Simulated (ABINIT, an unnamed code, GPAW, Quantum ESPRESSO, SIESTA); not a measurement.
**Code comparison for GaN (P6_3mc, 4 atoms in the cell)**

Self-consistent single point.

```yaml
crystal:
  lattice:
    - [3.13759, 0.00000, 0.00000]
    - [-1.56879, 2.71723, 0.00000]
    - [0.00000, 0.00000, 5.10876]
  atoms:
    - { symbol: Ga, position: [0.66667, 0.33333, 0.49908] }
    - { symbol: Ga, position: [0.33333, 0.66667, 0.99908] }
    - { symbol: N, position: [0.66667, 0.33333, 0.87592] }
    - { symbol: N, position: [0.33333, 0.66667, 0.37592] }
```

Shared settings, as the unnamed code writes them: kpoints.mp_grid.grid = 3 3 2; scf.occupations.method = fermi_dirac; scf.occupations.width = 0.05 eV. Potentials and cutoffs stand in the table.

```json
[
 {"code": "unnamed code", "model": "PBE, PAW files", "pressure (GPa)": "15.59", "largest force (eV/Å)": "0.027", "gap on the mesh (eV)": "2.193", "cutoff": "default"},
 {"code": "Quantum ESPRESSO", "model": "PBE, GBRV 1.5 ultrasoft (PBE) pseudopotentials", "pressure (GPa)": "15.98", "largest force (eV/Å)": "0.028", "gap on the mesh (eV)": "2.216", "cutoff": "50 Ry"},
 {"code": "SIESTA", "model": "GGA PBE, numerical atomic orbitals DZP, PseudoDojo PBE standard norm-conserving potentials (rewritten from UPF to PSML)", "pressure (GPa)": "18.89", "largest force (eV/Å)": "0.059", "gap on the mesh (eV)": "2.272", "cutoff": "grid 400 Ry"},
 {"code": "GPAW", "model": "PBE, GPAW PAW datasets PBE (gpaw-data 1.0.1)", "pressure (GPa)": "–", "largest force (eV/Å)": "0.035", "gap on the mesh (eV)": "2.322", "cutoff": "950 eV"},
 {"code": "ABINIT", "model": "PBE, PAW (JTH v2.0 PBE PAW)", "pressure (GPa)": "16.49", "largest force (eV/Å)": "0.031", "gap on the mesh (eV)": "2.185", "cutoff": "26 Ha"}
]
```

A dash marks a value that a program does not give, or that is left out as unsure.

Gaps are read on the mesh. GPAW's gallium dataset keeps the 3d shell in the frozen core (3 valence electrons), while the unnamed code, ABINIT and SIESTA treat it as valence, so GPAW's gap and force are not a like-for-like comparison.

The spread over the programs that give each value: pressure within 3.30 GPa; largest force within 0.032 eV/Å; gap on the mesh within 0.137 eV.

SIESTA uses small atom-centred bases, whose incompleteness enters pressures, forces and empty levels differently from a plane-wave cutoff. The unnamed code's pressure is given at a fixed set of plane waves, as the other plane-wave codes print theirs; with its correction for the finite basis it is 15.91 GPa (the shift of 0.32 GPa shows how far the cutoff is from converged). The pressure of GPAW is left out: its cutoff lies under the one at which its stress was checked. In the pressure, SIESTA (by 2.91) lies more than 1 GPa from the median of the plane-wave programs.

On the base mesh (6 6 4) the same programs gave: the unnamed code pressure 15.37 GPa, gap on the mesh 2.225 eV; Quantum ESPRESSO pressure 15.78 GPa, gap on the mesh 2.248 eV; ABINIT pressure 16.26 GPa, gap on the mesh 2.217 eV; GPAW gap on the mesh 2.357 eV; SIESTA pressure 18.56 GPa, gap on the mesh 2.306 eV. The largest force is far from converged on the 3 3 2 mesh: on the base mesh it is 0.016 eV/Å in the unnamed code, 0.019 eV/Å in ABINIT and 0.023 eV/Å in GPAW.

The starting cell comes from a database of computed structures (which also holds hypothetical and non-ambient phases and stackings), without a prior relaxation at this level. Its lattice was rescaled by a random factor within 2.5 % of one.

Left out of this page: CP2K (unsound by tests on forces, stress, charge or solver warnings); FLEUR (with a known weakness of the program).

Keys are those of the unnamed code.
